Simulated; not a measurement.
Start from SrAs2O6 (space group P-31m, No. 162; a = 4.886 Å, c = 5.428 Å; a cell from a computed database, its experimental status unchecked).

Level of theory: PBEsol, no spin-orbit coupling, earlier PAW set.

Base values:

- Electron mass = 0.59 mₑ along c, 0.40 mₑ across (at Γ)
- Pressure = 0.00 GPa
- Band gap = 3.62 eV

It is then changed as follows: the cell is scaled by 0.9857 in all directions, atoms relaxed at fixed cell.

Task: What happens to the electron mass, pressure and band gap?

Result: The electron mass becomes 0.58 mₑ along c, 0.43 mₑ across (at Γ) (base: 0.59 mₑ along c, 0.40 mₑ across (at Γ)); the pressure (mean of the normal stresses, compression positive) goes from zero to 6.05 GPa; the band gap rises by 0.39 eV, from 3.62 eV to 4.01 eV.

The cells carry an imposed strain or load. Effective masses come from finite differences of ±0.01 Å⁻¹. Whether these cells are dynamically stable was not tested.
